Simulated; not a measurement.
The parent structure is CdTe in the zinc blende structure (space group F-43m, No. 216; a = 6.618 Å). Axes: x, y, z lie along the cube axes.

The values are results of PBE/PAW, no SOC, not measurements.

Strains are applied to the cell and any free atomic positions relax.

One change was made to it. Results:

| quantity | base | after |
|---|---|---|
| energy relative to the base (free energy F) | 0 meV/atom | +0.1 meV/atom |
| shortest interatomic distance | 2.866 Å | 2.864 Å |

### Question
Which change produced these results?
A. tensor shear ε_xy = +1.71 %
B. tensor shear ε_xy = +0.29 %
C. tensor shear ε_xy = +2.00 %
D. tensor shear ε_xy = +1.43 %

### Answer
B, tensor shear ε_xy = +0.29 %. For comparison, the energy relative to the base in the other runs: tensor shear ε_xy = +1.71 % gives +2.5 meV/atom; tensor shear ε_xy = +2.00 % gives +3.4 meV/atom; tensor shear ε_xy = +1.43 % gives +1.7 meV/atom.

No phonon test of stability was made.
